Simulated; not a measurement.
Take MgSnO$_{3}$ in the cubic perovskite structure (space group Pm-3m, No. 221; a = 3.987 Å; a hypothetical phase, not in the database extracts checked) as the base.

Modification: a hydrostatic pressure of 0.3 GPa.

Levels (PAW): PBEsol (420 eV, no SOC); PBEsol+SOC (420 eV, noncollinear with spin-orbit coupling).

The geometry is relaxed with PBEsol.

| Property | Result |
|---|---|
| PBEsol lowest conduction level above the VBM at special points | Γ 0.98 eV; R 2.64 eV; X 4.35 eV; M 4.73 eV |
| PBEsol electron mass | 0.22 mₑ (at Γ) |
| PBEsol pressure | 3.0 kbar |

How does going to PBEsol+SOC change the lowest conduction level above the VBM at special points, hole mass, electron mass and pressure?

The lowest conduction level above the VBM at special points goes from Γ 0.98 eV; R 2.64 eV; X 4.35 eV; M 4.73 eV to Γ 0.97 eV; R 2.64 eV; X 4.34 eV; M 4.73 eV; the hole mass (degenerate bands, along [100]) amounts to 0.81, 2.3 mₑ (at R); the electron mass stays 0.22 mₑ (at Γ); the pressure stays essentially unchanged (3.0 kbar against 2.7 kbar).

Single points use the geometry relaxed with PBEsol. The spin-orbit shifts are approximate. The levels and masses belong to the bands next to the band gap. Load acts through the strain it causes; cell and atoms are relaxed under it. Effective masses come from finite differences of ±0.01 Å⁻¹. Stability against distortions was not tested. Many cubic perovskites are stable only at high temperature; tilts and polar distortions were not tested.
